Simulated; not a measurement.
**Ladder of methods for the lattice parameter c of L1₀ (CuAu-type) CoPt**

Reference value: 3.707 Å (measured, temperature not stated, no zero-point or thermal correction; as tabulated in Karoui et al. (2013), arXiv:1204.5845).

Question: Put these levels in order of the lattice parameter c that they give for L1₀ (CuAu-type) CoPt, smallest first: LDA, PBE, PBE-D4, r²SCAN+rVV10.

Answer: LDA (3.618 Å), PBE-D4 (3.688 Å), r²SCAN+rVV10 (3.710 Å), PBE (3.728 Å)

Differences against the reference: LDA -2.40 %, PBE +0.57 %, PBE-D4 -0.51 %, r²SCAN+rVV10 +0.08 %.

The measured value isn't corrected to a static lattice, so vibrations enter the comparison. Spin-polarised runs: PBE-D4 (parallel moments), PBE (parallel moments), r²SCAN+rVV10 (parallel moments), LDA (parallel moments). Density-functional levels without +SOC have no spin–orbit coupling. Cutoffs differ slightly between the levels; the k mesh is 20×20×16 throughout. The program's density-functional and Hartree–Fock values are scalar-relativistic unless marked +SOC, with PAW data made under PBE.

Differences are worked out from the printed values.
